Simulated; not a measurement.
For TaN (model structure, from the NbAs type, I4₁md, No. 109), PBEsol (PAW) gives:

```
Quantity                               Value
------------------------------  ------------
equilibrium lattice constant a       2.888 Å
c axis length                       10.196 Å
cohesive energy                 8.50 eV/atom
band gap                             0.55 eV
```

What does r²SCAN+rVV10 (plane waves, PAW) give for the same quantities?


- lattice constant a: 2.896 Å (goes up by 0.3 %)
- lattice parameter c: 10.215 Å (grows by 0.2 %)
- cohesive energy: 7.95 eV/atom (falls by 0.55 eV/atom)
- band gap: 0.75 eV (rises by 0.20 eV)

Changes are worked out from the printed values.

Unless a cell is named, each level is at its own relaxed cell (PBEsol 10.63, r²SCAN+rVV10 10.71 Å³/atom).

Levels without +SOC leave out spin–orbit coupling, which shifts energies and cells of such heavy elements.

Spin–orbit coupling is included only where a level's name says +SOC; with heavier elements it mostly lowers gaps and can invert bands. Density-functional gaps are differences of (generalised) Kohn–Sham levels.

The program's density-functional and Hartree–Fock values are scalar-relativistic unless marked +SOC, with PAW data made under PBE.

A model structure was made by putting elements into a prototype or built by hand; it is no filed structure, need not be a known phase, and can be a saddle point held by its symmetry.
